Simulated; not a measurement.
Base system: SrTiO3 in the cubic perovskite structure (space group Pm-3m, No. 221; a = 3.936 Å). Axes: x, y, z lie along the cube axes.

All numbers come from PBE (PAW; 420 eV plane waves; without spin-orbit coupling).

Strains are applied to the cell and any free atomic positions relax.

One change was made to it. Results:

```tsv
quantity	base	after
energy relative to the base (free energy F)	0 meV/atom	+12 meV/atom
band gap	1.84 eV	1.85 eV
```

Problem. What was done to the base?
A. uniaxial strain ε_zz = −0.60 %
B. uniaxial strain ε_zz = −1.80 %
C. uniaxial strain ε_zz = −3.00 %

Solution. C, uniaxial strain ε_zz = −3.00 %. For comparison, the energy relative to the base in the other runs: uniaxial strain ε_zz = −0.60 % gives +0.4 meV/atom; uniaxial strain ε_zz = −1.80 % gives +4.1 meV/atom.

No phonon test of stability was made. All final runs are without spin polarisation. Many cubic perovskites are stable only at high temperature; tilts and polar distortions were not tested.
